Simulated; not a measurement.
The parent structure is InAs in the zinc blende structure (space group F-43m, No. 216).

```xyz
2
Lattice="0.0000 3.0933 3.0933 3.0933 0.0000 3.0933 3.0933 3.0933 0.0000" Properties=species:S:1:pos:R:3 pbc="T T T"
As     1.5467     1.5467     1.5467
In     0.0000     0.0000     0.0000
```

Cartesian axes are those of the cell as printed.

Method: PBE, spin-orbit coupling left out.

For the base:

```
Quantity                         Value
-----------------------------  -------
Pressure                       0.0 GPa
Shortest interatomic distance  2.679 Å
```

Now apply this change: biaxial strain −0.84 %, plane normal [001], relaxed out of plane (Cartesian); in-plane vectors clamped, the third vector and the atoms free.

Problem. What does the calculation give for the pressure, shortest interatomic distance and energy relative to the base after the change?

Solution. The pressure (mean of the normal stresses, compression positive) goes from zero to 0.4 GPa; the shortest interatomic distance decreases by 0.007 Å (2.679 Å → 2.672 Å); the energy increases by 0.9 meV/atom.

A case with no gap was solved on a k-mesh chosen for an insulator, which is coarse for it. Stability against distortions was not tested. All final runs are without spin polarisation.
